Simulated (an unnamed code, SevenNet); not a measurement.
# Cubic perovskite CsPbF3: properties by level of theory

```csv
level (code),lattice constant a (Å),bulk modulus (GPa)
SevenNet-l3i5 (SevenNet),4.900,41.1
PBE+SOC (unnamed code),4.903,38.9
PBEsol (unnamed code),4.815,44.5
```

Caveats: the relaxation could not lower the start's symmetry, so the cell can be a saddle point above a distorted one (SevenNet-l3i5, PBE+SOC, PBEsol). The unnamed code's density-functional and Hartree–Fock values are scalar-relativistic unless marked +SOC, with PAW data made under PBE.

Computed values are for the static lattice.

The unnamed code is a quantum-chemistry and plane-wave program.
